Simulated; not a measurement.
Step 16 of a relaxation of a melt-quenched model of amorphous selenium (Se64). It is a model cell: composition and starting density were chosen by hand, and all elements were melted together.

```
CELL_PARAMETERS angstrom
     12.34062    -0.28026     0.03258
     -0.28026    11.89348    -0.10722
      0.03258    -0.10722    12.61646
ATOMIC_POSITIONS crystal
  Se 0.73633 0.68202 0.33643
  Se 0.09976 0.85014 0.54443
  Se 0.52734 0.23151 0.87734
  Se 0.37776 0.26467 0.66016
  Se 0.85302 0.91796 0.47746
  Se 0.89084 0.52452 0.27330
  Se 0.01107 0.36133 0.25498
  Se 0.17137 0.01984 0.29235
  Se 0.39953 0.04804 0.26280
  Se 0.06491 0.41608 0.72184
  Se 0.04485 0.34294 0.44615
  Se 0.86408 0.47643 0.01730
  Se 0.14908 0.04000 0.47271
  Se 0.78471 0.40050 0.85584
  Se 0.50355 0.48053 0.97622
  Se 0.60285 0.96755 0.74319
  Se 0.19849 0.49600 0.84188
  Se 0.39427 0.28666 0.37714
  Se 0.92724 0.19473 0.50774
  Se 0.04731 0.84910 0.83056
  Se 0.90054 0.79208 0.32450
  Se 0.82832 0.72522 0.70228
  Se 0.54883 0.55436 0.66205
  Se 0.62473 0.06950 0.90848
  Se 0.48327 0.41090 0.26072
  Se 0.64441 0.39866 0.39654
  Se 0.57320 0.28874 0.69902
  Se 0.32718 0.81235 0.73238
  Se 0.35207 0.99902 0.08797
  Se 0.67720 0.56282 0.92729
  Se 0.04427 0.01900 0.72424
  Se 0.64640 0.13149 0.39339
  Se 0.66701 0.94254 0.45746
  Se 0.31083 0.43424 0.14967
  Se 0.89051 0.07378 0.24457
  Se 0.97266 0.65504 0.61044
  Se 0.59120 0.11130 0.21675
  Se 0.73132 0.56797 0.61081
  Se 0.33359 0.20283 0.05076
  Se 0.04680 0.20265 0.99363
  Se 0.97836 0.70330 0.01237
  Se 0.68006 0.69270 0.15552
  Se 0.49276 0.71876 0.57997
  Se 0.24114 0.56862 0.67354
  Se 0.40693 0.64450 0.94303
  Se 0.14717 0.73053 0.39818
  Se 0.38229 0.71849 0.11889
  Se 0.10545 0.65344 0.14371
  Se 0.08131 0.85872 0.11161
  Se 0.85753 0.99397 0.69891
  Se 0.42453 0.98496 0.68500
  Se 0.44577 0.64091 0.40647
  Se 0.32982 0.40946 0.55499
  Se 0.22777 0.85624 0.89303
  Se 0.33284 0.78730 0.36067
  Se 0.21344 0.34761 0.29474
  Se 0.54868 0.82825 0.14594
  Se 0.82486 0.16630 0.09200
  Se 0.22042 0.19809 0.90286
  Se 0.74446 0.39073 0.23697
  Se 0.90863 0.96976 0.08479
  Se 0.93903 0.26652 0.79140
  Se 0.05361 0.40604 0.03184
  Se 0.83977 0.31520 0.63081
```

The numbers are results of PBE-D3(BJ), scalar-relativistic without spin-orbit coupling, PAW (unnamed code default set, large-core Se) (plane waves to 420 eV), not measurements. Sampling: one k-point at (1/4, 1/4, 1/4); Fermi-Dirac width 0.05 eV; no spin polarisation.

Task: What forces act on the atoms?

Result: 
| atom | Fx | Fy | Fz |
|---|---|---|---|
| Se1 | -0.02 | 0.00 | -0.02 |
| Se2 | -0.02 | 0.01 | 0.05 |
| Se3 | -0.06 | -0.05 | 0.07 |
| Se4 | 0.00 | 0.05 | 0.03 |
| Se5 | 0.04 | -0.05 | 0.05 |
| Se6 | 0.04 | -0.07 | -0.02 |
| Se7 | -0.10 | 0.00 | 0.10 |
| Se8 | 0.07 | 0.05 | 0.03 |
| Se9 | 0.02 | 0.01 | 0.04 |
| Se10 | -0.15 | 0.06 | -0.06 |
| Se11 | 0.00 | -0.05 | 0.00 |
| Se12 | 0.10 | -0.06 | 0.01 |
| Se13 | 0.03 | 0.04 | -0.03 |
| Se14 | -0.11 | 0.10 | -0.02 |
| Se15 | -0.03 | 0.01 | -0.08 |
| Se16 | -0.05 | 0.02 | -0.07 |
| Se17 | 0.02 | -0.06 | -0.03 |
| Se18 | 0.00 | -0.02 | -0.03 |
| Se19 | 0.03 | -0.02 | 0.02 |
| Se20 | 0.08 | 0.13 | 0.07 |
| Se21 | -0.06 | 0.00 | 0.03 |
| Se22 | 0.12 | -0.30 | 0.03 |
| Se23 | -0.17 | 0.01 | 0.10 |
| Se24 | 0.00 | 0.01 | 0.01 |
| Se25 | 0.08 | -0.01 | 0.05 |
| Se26 | -0.01 | 0.00 | -0.03 |
| Se27 | -0.03 | 0.01 | -0.03 |
| Se28 | 0.07 | 0.02 | 0.06 |
| Se29 | -0.03 | 0.00 | 0.02 |
| Se30 | -0.05 | 0.00 | 0.03 |
| Se31 | -0.09 | -0.02 | -0.07 |
| Se32 | 0.01 | -0.04 | -0.02 |
| Se33 | -0.05 | 0.04 | -0.01 |
| Se34 | -0.04 | 0.04 | 0.00 |
| Se35 | 0.01 | 0.03 | -0.05 |
| Se36 | 0.16 | 0.01 | 0.13 |
| Se37 | 0.03 | 0.00 | -0.03 |
| Se38 | 0.18 | 0.01 | -0.24 |
| Se39 | 0.00 | -0.02 | -0.01 |
| Se40 | 0.04 | 0.01 | 0.07 |
| Se41 | -0.03 | 0.01 | 0.04 |
| Se42 | -0.02 | -0.03 | 0.02 |
| Se43 | -0.01 | 0.05 | -0.14 |
| Se44 | 0.14 | 0.14 | 0.04 |
| Se45 | -0.03 | -0.06 | 0.02 |
| Se46 | -0.01 | 0.00 | -0.02 |
| Se47 | 0.03 | -0.02 | 0.00 |
| Se48 | -0.01 | 0.00 | 0.01 |
| Se49 | 0.05 | -0.04 | 0.06 |
| Se50 | 0.07 | 0.09 | 0.04 |
| Se51 | -0.02 | -0.04 | 0.06 |
| Se52 | 0.00 | 0.07 | -0.01 |
| Se53 | -0.02 | 0.07 | 0.08 |
| Se54 | 0.00 | 0.05 | -0.10 |
| Se55 | -0.13 | 0.01 | -0.01 |
| Se56 | 0.15 | -0.05 | -0.05 |
| Se57 | -0.05 | 0.00 | -0.07 |
| Se58 | 0.01 | 0.02 | 0.00 |
| Se59 | -0.04 | -0.02 | 0.04 |
| Se60 | -0.03 | -0.02 | 0.03 |
| Se61 | -0.01 | 0.01 | 0.02 |
| Se62 | -0.07 | -0.16 | -0.05 |
| Se63 | -0.03 | 0.05 | -0.09 |
| Se64 | -0.03 | -0.04 | -0.06 |
(forces in eV/Å)
